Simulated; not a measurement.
Starting structure for Ni on the (0001) surface of wurtzite GaN (2x2 with 3 H on 4 top atoms; a constructed slab, bottom: 3 H on 4 bottom sites), one in a cell of 36 Å², started at the site 'bridge H-H (span 3.2 Å)'.

Host crystal: wurtzite GaN, with a band gap (PBE, scalar-relativistic without spin-orbit coupling).

```
CELL_PARAMETERS angstrom
      6.43695     0.00000     0.00000
     -3.21848     5.57456     0.00000
      0.00000     0.00000    33.00000
ATOMIC_POSITIONS crystal
  N  0.33363 0.16637 0.32521
  N  0.83273 0.16637 0.32520
  N  0.33363 0.66727 0.32520
  N  0.83333 0.66667 0.32295
  Ga 0.16665 0.33335 0.34415
  Ga 0.67412 0.34820 0.34302
  Ga 0.15180 0.82588 0.34302
  Ga 0.67409 0.82591 0.34303
  N  0.16667 0.33333 0.40304
  N  0.66667 0.33333 0.40304
  N  0.16667 0.83333 0.40304
  N  0.66667 0.83333 0.40304
  Ga 0.33333 0.16667 0.42262
  Ga 0.83333 0.16667 0.42262
  Ga 0.33333 0.66667 0.42262
  Ga 0.83333 0.66667 0.42262
  N  0.33312 0.16688 0.48213
  N  0.83356 0.16649 0.48230
  N  0.33351 0.66644 0.48230
  N  0.83313 0.66687 0.48236
  Ga 0.16689 0.33311 0.50215
  Ga 0.66624 0.33318 0.50199
  Ga 0.16682 0.83376 0.50199
  Ga 0.66670 0.83330 0.50237
  N  0.16712 0.33288 0.56158
  N  0.66570 0.33280 0.56148
  N  0.16720 0.83430 0.56148
  N  0.66662 0.83338 0.56251
  Ga 0.33338 0.16662 0.58276
  Ga 0.83586 0.17189 0.58136
  Ga 0.32811 0.66414 0.58136
  Ga 0.83596 0.66404 0.58131
  N  0.33336 0.16664 0.64136
  N  0.83547 0.17096 0.64146
  N  0.32904 0.66453 0.64146
  N  0.83552 0.66448 0.64142
  Ga 0.16912 0.33088 0.66457
  Ga 0.66182 0.33092 0.66457
  Ga 0.16908 0.83818 0.66457
  Ga 0.66670 0.83330 0.64964
  H  0.33203 0.16797 0.29412
  H  0.83594 0.16797 0.29411
  H  0.33203 0.66406 0.29411
  H  0.16612 0.33388 0.71184
  H  0.66790 0.33411 0.71184
  H  0.16589 0.83210 0.71184
  Ni 0.16600 0.58299 0.73548
```

All values below come from PBE (plane waves to 420 eV, PAW).

Set-up: 47 atoms, 13.8 Å thick at the start with caps and adatoms under the adsorbate (thin: gaps and levels are the slab's own); mesh 4x4x1; 0.01 eV smearing; dipole correction on; 23 atoms held, the rest relaxed; no symmetry held; spin-polarised, no spin-orbit, no U, no dispersion correction. Held atoms (counted from 1): 1, 2, 3, 4, 5, 6, 7, 8, 9, 10, 11, 12, 13, 14, 15, 16, 17, 18, 19, 20, 41, 42, 43.

### Question
Which atoms move most when this structure relaxes, how far, and what energy is gained?

### Answer
the energy falls by 1.68 eV. The run ends with a moment of 0.0 μB a cell, a value that depends on the mesh. At the end it is bonded to 3 Ga + 3 H. In PBE it is, or lies within 0.03 eV of, the lowest of the starts that converged. Moves over a fifth of the largest (Å, atoms counted from 1):

```csv
atom,Δx,Δy,Δz
Ni47,-0.79,-0.46,-0.65
H44,-0.22,0.07,0.17
H45,0.21,0.12,0.17
H46,-0.05,-0.23,0.17
```

Path of the relaxation:

```tsv
step	E − E_final (eV)
1	1.680
3	0.549
5	0.280
7	0.271
10	0.176
12	0.027
14	0.001
16	0.000
```
